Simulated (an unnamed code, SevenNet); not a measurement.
## BeSO4 (I-4, No. 82): properties by level of theory

| level (code) | equilibrium lattice constant a (Å) | lattice parameter c (Å) |
|---|---|---|
| SevenNet-l3i5 (SevenNet) | 4.630 | 6.965 |
| LDA (unnamed code) | 4.430 | 6.865 |
| PBEsol (unnamed code) | 4.535 | 6.927 |
| r²SCAN (unnamed code) | 4.493 | 6.915 |
| r²SCAN-D4 (unnamed code) | 4.440 | 6.906 |

The unnamed code's density-functional and Hartree–Fock values are scalar-relativistic unless marked +SOC, with PAW data made under PBE.

Computed values are for the static lattice.

The unnamed code is a quantum-chemistry and plane-wave program.
